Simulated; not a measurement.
## Response to strain in SrTiO3

Consider SrTiO3 in the cubic perovskite structure (space group Pm-3m, No. 221).

```
CELL_PARAMETERS angstrom
      3.85418     0.00000     0.00000
      0.00000     3.85418     0.00000
      0.00000     0.00000     3.85418
ATOMIC_POSITIONS crystal
  Sr 0.00000 0.00000 0.00000
  Ti 0.50000 0.50000 0.50000
  O  0.50000 0.00000 0.50000
  O  0.00000 0.50000 0.50000
  O  0.50000 0.50000 0.00000
```

Strains are applied to the cell and any free atomic positions relax.

Method: Kohn–Sham DFT with the LDA functional, run with PAW and 420 eV plane waves, no spin-orbit coupling.

| isotropic strain (%) | band gap (eV) |
|---|---|
| 0 | 1.85 |
| 0.6 | 1.82 |
| 1.2 | 1.79 |
| 1.8 | 1.76 |
| 2.4 | ? |
| 3 | 1.70 |

### Question
Fit E_g = E₀ + Dε (ε in %) to the rows shown and predict the withheld row.

### Answer
Least squares on the printed values gives E₀ = 1.85 eV, D = -50.0 meV per % of strain (largest residual 0.00 eV); this predicts 1.73 eV, and the run gives 1.73 eV, in agreement.

No phonon test of stability was made. The final runs are not spin-polarised. Many cubic perovskites are stable only at high temperature; tilts and polar distortions were not tested.
